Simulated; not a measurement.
Cost and result by functional for the surface energy of the (100) surface of NbP in its 1x1 cell (cut with top plane 2 Nb + 2 P, bottom plane 2 Nb + 2 P), outermost plane spacing 1.67 Å in the ideal cut, in the program (plane waves, PAW). Single points on the PBE structure, on one kind of machine; costs are rough ratios of the slab run's core time (references not counted) to the cheapest single point. r2SCAN's cost holds its higher cutoff (500 against 420 eV). Differences are taken against r2SCAN for comparison alone: no measured value is at hand, so the table doesn't rank accuracy.

Set-up: 28 atoms, Nb14P14, 10.0 Å thick at the start (thin: gaps and levels are the slab's own); mesh 11x4x1; 0.1 eV smearing; dipole correction on; all atoms relaxed; start symmetry kept, larger cells not searched; no spin, no spin-orbit, no U. These notes are the PBE run's.

```tsv
functional	relative cost	surface energy (J/m²)	less r2SCAN (J/m²)
RPBE	1	2.48	-0.35
LDA	1	3.07	0.24
PBEsol	1	2.95	0.12
r2SCAN	2	2.83	0.00
PBE (the relaxed run's value)	–	2.66	-0.16
```

The values span 0.59 J/m², while the single points' costs differ by a factor of roughly 2. Differences are of unrounded values.

The program is a first-principles code.
